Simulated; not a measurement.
Si on the 1x1 (0001) surface of hcp Ti, one in a 2x2 cell, started at the site 'bridge Ti-Ti (span 2.9 Å)'

These are PBE (plane waves to 420 eV, PAW) values and carry that method's errors.

Set-up: 17 atoms, 6.8 Å thick at the start under the adsorbate (thin: gaps and levels are the slab's own); mesh 6x6x1; 0.1 eV smearing; dipole correction on; 8 atoms held, the rest relaxed; held to the start's symmetry, so lower structures may exist; no spin, no spin-orbit, no U, no dispersion correction. At the end it is bonded to 3 Ti. In PBE it is, or lies within 0.03 eV of, the lowest of the starts that converged.

- adsorption energy against silicon in its bulk crystal, per atom (not a free atom): -0.56 eV
- work function of the top face: 4.87 eV
- change of the work function: 0.47 eV
- change of the step from the bottom to the top vacuum level, against the clean slab: 0.49 eV
- energy released by relaxation: 0.97 eV
- height of the binding atom over the mean of the host atoms within 0.3 Å of the top one: 1.850 Å
- nearest host atoms of the binding atom: Ti at 2.52 Å, Ti at 2.52 Å, Ti at 2.52 Å
- largest move of a host atom: 0.27 Å
- note: in the relaxation the adsorbate left its starting site by 0.8 Å
- cost: around 7 core-minutes (rough)

A negative adsorption energy means that the adsorbate is more stable on the surface than in its reference.
